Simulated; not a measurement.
Functionals compared on a constructed model of the (111) surface of silicon, 5x5 dimer-adatom-stacking-fault structure (bottom of the slab: one H an atom), in the program (plane waves, PAW). The structure was relaxed with PBE; the other rows are single points on it. Cutoff 420 eV (500 eV for r2SCAN).

Set-up: 175 atoms, 9.9 Å thick at the start with caps and adatoms (thin: gaps and levels are the slab's own); mesh 2x2x1; 0.025 eV smearing; dipole correction on; 50 atoms held, the rest relaxed; start symmetry kept, larger cells not searched; no spin (no spin-polarised run to compare, though such a face may carry moments), no spin-orbit, no U. The slab shows no gap on its mesh. It is one candidate, not shown to be the stable structure of the face. These notes are the PBE run's.

```tsv
functional	work function of the top face (eV)
PBE	4.31
r2SCAN	(withheld)
```

Task: Complete the blanks.

Result: 
- r2SCAN, work function of the top face (eV): 4.37

The program is a quantum-chemistry and plane-wave code.
